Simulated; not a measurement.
## Cu3SbS4: pressure series

The reference is Cu3SbS4 (space group I-42m, No. 121).

```
Cu3SbS4
1.0
   -2.66991     2.66991     5.31753
    2.66991    -2.66991     5.31753
    2.66991     2.66991    -5.31753
S Sb Cu
4 1 3
Cartesian
  1.24389   1.24389   3.89442
  1.24389  -1.24389   6.74065
  1.42602   1.42602  -1.42311
 -1.24389   1.24389   6.74065
  0.00000   0.00000   0.00000
  2.66991   0.00000   2.65877
  0.00000   2.66991   2.65877
  0.00000   0.00000   5.31753
```

Cell and atoms are relaxed at each pressure.

The values are results of PBEsol (plane waves to 420 eV, PAW, no spin-orbit coupling), not measurements.

Notes on the quantities. enthalpy: H = E + PV relative to the base's energy.

```tsv
variant	lattice parameter a	enthalpy	c/a ratio
base	5.340 Å	–	1.992
pressure 0.9 GPa	5.321 Å	+0.11 eV/atom	1.991
pressure 2.1 GPa	5.297 Å	+0.25 eV/atom	1.991
pressure 4.5 GPa	5.253 Å	+0.52 eV/atom	1.991
pressure 9 GPa	5.185 Å	+1.01 eV/atom	1.990
```

Load acts through the strain it causes; cell and atoms are relaxed under it. Whether these cells are dynamically stable was not tested. Competing high-pressure phases were not computed. All final runs are without spin polarisation.

The program is a quantum-chemistry and plane-wave code.
